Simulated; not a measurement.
We consider MgO₂H₂ (P-3m1, No. 164), described by PBE (PAW).

Settings: plane-wave cutoff 520 eV, 12×12×8 k mesh (along the axes of the cell as run), Fermi–Dirac smearing 0.01 eV, scalar-relativistic PAW data made under PBE.

The cell is scaled about its equilibrium volume:

Shape and atoms are relaxed at each volume.

```csv
V (Å³/atom),P (GPa),direct gap at Γ (eV),c (Å),a (Å)
8.178,1.49,4.364,4.695,3.171
8.349,0.66,4.255,4.762,3.182
8.519,0.00,4.150,4.832,3.191
8.689,-0.48,4.048,4.907,3.197
8.860,-0.84,3.949,4.987,3.203
```

A straight line through the gaps at Γ against ln V gives a volume deformation potential dE_g(Γ)/d ln V of -5.2 eV: the gap at Γ widens under compression.
